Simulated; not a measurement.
**Effect of S → Rh on HfS2**

Start from HfS2 in the CdI2 type structure (space group P-3m1, No. 164; a = 3.5475 Å, c = 5.5768 Å; layered, stacked along the Cartesian z axis).

It is then changed as follows: every S is replaced by Rh; the structure is relaxed again.

All numbers come from PBEsol-D3(BJ) (plane waves to 420 eV, PAW, no SOC). Settings: 18×18×8 k-points, 0.05 eV Fermi–Dirac smearing, for the changed cell.

```json
{
  "density": "13.31 g/cm³ (base 6.63 g/cm³)",
  "lattice_parameter_a": "3.012 Å (base 3.547 Å)",
  "c/a ratio": "2.025 (base 1.572)",
  "space_group": "P-3m1 (No. 164) (base P-3m1 (No. 164))",
  "band_gap": "zero (base 0.45 eV)"
}
```

Cost of the whole job for the changed cell (relaxation, final SCF and bands): about 4 core-minutes (a rough figure).

With Hf present, leaving out spin-orbit coupling can change the band edges. No phonon test of stability was made. As relaxed here, HfRh2 is a hypothetical phase, not in the database extracts checked. All final runs are without spin polarisation. HfRh2 changed shape or symmetry markedly on relaxing and may have left the parent's structure type.

The program is an electronic-structure code.
